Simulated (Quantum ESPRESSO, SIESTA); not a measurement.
A SIESTA input for a self-consistent single point of the (001) slab of CoO (cut from a parent of space group no. 225; 8 atoms in the cell) (DFT, GGA PBE, numerical atomic orbitals TZP, PseudoDojo PBE standard norm-conserving potentials (rewritten from UPF to PSML)):

```
# files in the folder: Co.psml O.psml (PseudoDojo PBE standard)
SystemName  CoO
SystemLabel coo

NumberOfAtoms                8
NumberOfSpecies              2
%block ChemicalSpeciesLabel
  1 27 Co
  2 8 O
%endblock ChemicalSpeciesLabel
LatticeConstant              2.911915 Ang
%block LatticeVectors
     1.000000000    0.000000000    0.000000000
    -1.000000000    1.000000000    0.000000000
     0.000000000    0.000000000    6.237132609
%endblock LatticeVectors
AtomicCoordinatesFormat      Fractional
%block AtomicCoordinatesAndAtomicSpecies
     1.000000000    0.500000000    0.443453000  1
     0.000000000    0.000000000    0.330360000  1
     1.000000000    0.500000000    0.669640000  1
     0.000000000    0.000000000    0.556547000  1
     0.000000000    0.000000000    0.443453000  2
     1.000000000    0.500000000    0.330360000  2
     0.000000000    0.000000000    0.669640000  2
     1.000000000    0.500000000    0.556547000  2
%endblock AtomicCoordinatesAndAtomicSpecies

XC.functional                GGA
XC.authors                   PBE
PAO.BasisSize                TZP
PAO.EnergyShift              0.005 Ry
MeshCutoff                   400 Ry
%block kgrid.MonkhorstPack
    7   0   0  0.0
    0   7   0  0.0
    0   0   1  0.0
%endblock kgrid.MonkhorstPack
OccupationFunction           MP
OccupationMPOrder            0
ElectronicTemperature        100.0 meV
Spin                         polarized
%block DM.InitSpin
  1 +3.00
  2 +3.00
  3 +3.00
  4 +3.00
  5 +0.00
  6 +0.00
  7 +0.00
  8 +0.00
%endblock DM.InitSpin

MaxSCFIterations             150
SCF.Mixer.Method             Pulay
SCF.Mixer.Weight             0.1
SCF.Mixer.History            8
SCF.DM.Tolerance             1.0E-05
Diag.ParallelOverK           true
WriteForces                  true
Charge.Mulliken              end
```

### Question
Write the same calculation as an input for Quantum ESPRESSO.

### Answer
One input that does it (others would too):

```fortran
&control
  calculation = 'scf'
  prefix = 'coo'
  outdir = './tmp'
  pseudo_dir = './'
  tprnfor = .true.
  tstress = .true.
/
&system
  ibrav = 0
  nat = 8
  ntyp = 2
  ecutwfc = 55
  ecutrho = 330
  occupations = 'smearing'
  smearing = 'gaussian'
  degauss = 0.0073499
  nspin = 2
  starting_magnetization(1) = 0.333
/
&electrons
  conv_thr = 1.0d-10
  mixing_beta = 0.3
/
ATOMIC_SPECIES
Co    58.9332  Co.pbe-n-kjpaw_psl.1.0.0.UPF
O     15.9990  O.pbe-n-kjpaw_psl.0.1.UPF
ATOMIC_POSITIONS crystal
Co    1.0000000000    0.5000000000    0.4434530000
Co    0.0000000000    0.0000000000    0.3303600000
Co    1.0000000000    0.5000000000    0.6696400000
Co    0.0000000000    0.0000000000    0.5565470000
O     0.0000000000    0.0000000000    0.4434530000
O     1.0000000000    0.5000000000    0.3303600000
O     0.0000000000    0.0000000000    0.6696400000
O     1.0000000000    0.5000000000    0.5565470000
K_POINTS automatic
7 7 1  0 0 0
CELL_PARAMETERS angstrom
   2.9119150000     0.0000000000     0.0000000000
  -2.9119150000     2.9119150000     0.0000000000
   0.0000000000     0.0000000000    18.1620000000
```

Basis settings and potentials, where a program has them, do not carry over. This input uses DFT, PBE, plane waves, PSlibrary PAW (PBE) pseudopotentials.

The starting cell was generated: these elements placed on a structure prototype, without a prior relaxation; it need not be a known phase or ordering of this composition. The slab is cut from that crystal, and its faces are unrelaxed. Its lattice was rescaled in the plane by a random factor within 2.5 % of one. For this run, on top of that: lattice scaled in the plane by 0.98.
